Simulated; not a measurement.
S on monolayer 1H WS2, one in a 3x3 cell, started at the site 'top S'

Host crystal: monolayer 1H WS2, with a band gap (PBE, scalar-relativistic without spin-orbit coupling).

Method: PBE (plane waves to 420 eV, PAW).

Slab: 28 atoms; k 2x2x1, smearing 0.01 eV, dipole-corrected; 1 atoms held, the rest relaxed; held to the part of the start's symmetry that mesh and held atoms allow; spin-polarised, no spin-orbit, no U, no dispersion correction. The starting moment vanished. At the end it is bonded to S. In PBE it is, or lies within 0.03 eV of, the lowest of the starts that converged.

| Property | Result |
|---|---|
| energy of the end state, in which the adsorbate paired with a surface S atom, against ⅛ S8(g) | 1.27 eV |
| change of the step from the bottom to the top vacuum level, against the clean slab | 0.40 eV |
| energy released by relaxation | 0.36 eV |
| height of the binding atom over the mean of the host atoms within 0.3 Å of the top one | 1.907 Å |
| magnetic moment of the cell | 0.00 μB |
| largest move of a host atom | 0.05 Å |
| cost | about 6 core-minutes (a rough figure) |

A negative adsorption energy means that the adsorbate is more stable on the surface than in its reference.
